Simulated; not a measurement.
Base system: PbI₂ in the CdI2 type structure (space group P-3m1, No. 164; a = 4.559 Å, c = 6.973 Å).

(Cell as relaxed with PBE-D3(BJ).)

Levels (PAW): PBE-D3(BJ) (420 eV, spin-orbit coupling left out); PBEsol-D3(BJ) (420 eV, no spin-orbit coupling).

Each level relaxes its own structure.

| base | PBE-D3(BJ) | PBEsol-D3(BJ) |
|---|---|---|
| volume per atom | 41.84 Å³ | 38.35 Å³ |
| lattice parameter a | 4.559 Å | 4.439 Å |
| band gap | 2.18 eV | 1.92 eV |

It is then changed as follows: every Pb is replaced by Ge; the structure is relaxed again.

```
quantity                       PBE-D3(BJ)  PBEsol-D3(BJ)
-----------------------------  ----------  -------------
shortest interatomic distance     3.000 Å        2.949 Å
c/a ratio                           1.622          1.593
```

PBE-D3(BJ)'s shortest interatomic distance lies 0.051 Å above PBEsol-D3(BJ)'s (1.7 %); PBE-D3(BJ)'s c/a ratio lies 0.029 above PBEsol-D3(BJ)'s. Neither level is exact; PBEsol-D3(BJ) is the comparison here, not a measurement.

With I and Pb present, leaving out spin-orbit coupling can change the band edges. Stability against distortions was not tested.
